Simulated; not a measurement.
**Molecular dynamics of MoSe2, 500 K**

System: MoSe2 (2H layers), cell Mo32Se64, with the crystal as the starting point [in the run: it stayed crystalline; mean temperature 491 K (target 500 K); density 6.84 g/cm³; under uneven stress (diagonal components 1.1 GPa apart); cell edges 0, +0, +2 % from the start crystal's].

Calculation: PBE + D3(BJ), large-core Se (plane waves, PAW).

* **number of atoms**: 96
* **time step**: 3.0 fs; target pressure 0 GPa
* **sampled time**: 2.3 ps (NVE); in preparation the cell's angles were held
* **plane-wave cutoff**: 420 eV
* **k-points**: Γ only
* **Fermi-Dirac width**: 0.043 eV
* **spin**: not polarised; no spin-orbit coupling

| Item | Value |
|---|---|
| mean temperature | 491 ± 1 K |
| mean pressure | -0.13 ± 0.01 GPa |
| volume per atom | 20.5 Å³ |
| density | 6.84 g/cm³ |
| first peak of g(Mo-Mo) | 3.29 Å, height 12.4 |
| first peak of g(Mo-Se) | 2.53 Å, height 13.4 |
| first minimum of g(Mo-Se) | near 3.3 Å (within a stretch where g is nil) |
| first peak of g(Se-Se) | 3.30 Å, height 5.8 |
| coordination of Mo (bonds up to Mo-Se 3.30 Å) | 6.00 (6-fold 100 %) |
| coordination of Se (bonds up to Mo-Se 3.30 Å) | 3.00 (3-fold 100 %) |
| Mo-Se-Mo angle | mean 81°, spread 3°, most frequent near 80° |
| Se-Mo-Se angle | mean 103°, spread 27°, most frequent near 82° |
| state | no diffusion is seen within 2.3 ps, and the crystal keeps its order |
| mean vibrational (phonon) frequency | 6.0 THz |
| list of vibrational (phonon) peaks (above a quarter of the tallest; of peaks within two resolution widths the taller alone) | 3.5, 6.0, 8.5 THz (resolution 0.9 THz) |
| Kohn-Sham gap at the supercell's Γ point, along the run | mean 0.86 eV, spread 0.02, from 0.79 to 0.92 eV |

Preparation at the same level, by Langevin dynamics: warm 0.12 ps from 1000 K to 500 K; settle 0.60 ps at 500 K, volume free; hold 0.18 ps at 500 K. A crystal that survives a few picoseconds in a small periodic cell needn't be the stable phase at this temperature. On the run's last frame a denser k-mesh moved the forces by 0.020 eV/Å rms, the static pressure by -0.37 GPa and the free energy by -17 meV/atom, which is about how far such values are converged. Warnings of the run: datasets by core, stress scf threshold loose, symmetry auto disabled.

The run lasts picoseconds, in a cell of about a nanometre.
